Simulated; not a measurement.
Consider a (110) superlattice of 7 layers of NaI and 7 of KBr (both in the rock salt type), in-plane lattice that of NaI; the cell holds Na7I7K7Br7. Offsets are the edge of KBr less that of NaI.

Methods: PBE (plane waves to 420 eV, PAW); HSE06 (plane waves to 420 eV, PAW). Geometries and values that name no level are of the first. No spin–orbit coupling; PBE gaps are too small against experiment; with elements this heavy it can move edges by tenths of an eV. Its k-point mesh 5×4×1, Fermi–Dirac width 0.01 eV. HSE06 ran on meshes of its own (4×3×4); its edges and gaps are taken over the mesh and over extra points off it, mostly where PBE has its edges.

Predict its period, gap and band alignment.


| Quantity | Result |
|---|---|
| period | 33.14 Å |
| in-plane lattice vector | 4.617 Å |
| strain of bulk KBr held on this lattice, in plane and along the normal | -2.57 %, then +2.14 % |
| PBE gap of the superlattice over the mesh and listed points off it | 3.44 eV |
| valence offset, KBr less NaI (PBE) | -0.99 eV |
| conduction offset, KBr less NaI (PBE) | -0.23 eV |
| alignment (PBE) | type II (staggered) |
| valence offset, KBr less NaI (HSE06 edges on the PBE line-up) | -1.16 eV |
| conduction offset, KBr less NaI (HSE06 edges on the PBE line-up) | -0.26 eV |
| alignment (HSE06 edges on the PBE line-up) | type II (staggered) |
